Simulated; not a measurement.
Base system: TlBiS2 (space group R-3m, No. 166; a = 4.1572 Å, c = 22.3342 Å (hexagonal axes)). Axes: x lies along a and z along c of the hexagonal cell.

Computed with PBE (PAW; 420 eV plane waves; spin-orbit coupling left out).

Before the change:

Width of the top valence band: 1.72 eV
Valence-band top at Γ: 0.00, -1.44, -1.44 eV

The change: the cell is compressed by 2.40 % along z with no lateral relaxation, atoms relaxed at fixed cell.

Question: What does the calculation give for the energy relative to the base after the change?

Answer: The energy grows by 3.0 meV/atom.

Question: What does the calculation give for the width of the top valence band after the change?

Answer: The width of the top valence band goes up by 0.19 eV (1.72 eV → 1.91 eV).

Question: What does the calculation give for the valence-band top at Γ after the change?

Answer: The valence-band top at Γ (three highest levels, from the VBM) becomes 0.00, -1.60, -1.60 eV (base: 0.00, -1.44, -1.44 eV).

With Bi and Tl present, leaving out spin-orbit coupling can change the band edges. The levels and masses belong to the bands next to the band gap. The cells carry an imposed strain or load. Stability against distortions was not tested.
